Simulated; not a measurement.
Input:

```yaml
crystal:
  lattice:
    - [4.45595, 0.00000, 0.00000]
    - [2.22798, 3.85897, 0.00000]
    - [2.22798, -1.28632, 3.72760]
  atoms:
    - { symbol: K, position: [0.00000, 0.00000, 0.00000] }
    - { symbol: Cl, position: [0.00000, 0.50000, 0.50000] }
```

No spin polarisation.

Level of theory: PBE (PAW; 420 eV plane waves; spin-orbit coupling left out). k-mesh 9×9×9 (Γ-centred); smearing 0.05 eV (Fermi–Dirac).

**Question.** What electron mass does the calculation give?

**Answer.** 0.45 mₑ (at Γ).

**Question.** What is the computed band gap?

**Answer.** 5.07 eV.

The cells carry an imposed strain or load. Effective masses come from finite differences of ±0.01 Å⁻¹. Stability against distortions was not tested. The cell was made from KCl in the rock salt structure (space group Fm-3m, No. 225) by this change: biaxial strain −1.25 %, plane normal [111], relaxed out of plane.
